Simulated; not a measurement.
Base system: YN in the rock salt structure (space group Fm-3m, No. 225; a = 4.856 Å).

Modification: Nb takes the place of Y on all its sites; the structure is relaxed again.

Levels (PAW): PBEsol (420 eV, spin-orbit coupling left out); r2SCAN (500 eV, without spin-orbit coupling).

The geometry is relaxed with PBEsol.

PBEsol pressure: 0.0 GPa

With r2SCAN at the same geometry, the pressure goes from zero to 7.2 GPa.

Single points use the geometry relaxed with PBEsol. Their cutoffs differ, which shifts pressures a little. Whether these cells are dynamically stable was not tested. The final runs are not spin-polarised.
